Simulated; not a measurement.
System: BaAl4 (I4/mmm, No. 139). Method: r²SCAN+rVV10 (plane waves, PAW).

Settings: plane-wave cutoff 560 eV, 18×18×18 k mesh, Fermi–Dirac smearing 0.05 eV, scalar-relativistic PAW data made under PBE.

Computed at the level's own relaxed cell.

### Question
Predict the bulk modulus, pressure derivative B′ of the bulk modulus and c axis length.

### Answer

bulk modulus: 55.7 GPa
pressure derivative B′ of the bulk modulus: 4.0
c axis length: 11.302 Å

The run finds no gap.

Note: the bulk modulus comes from volumes at which shape and atoms were relaxed.

Spin–orbit coupling is not included.

Cost on a shared machine: about 27 core-minutes (a rough figure).
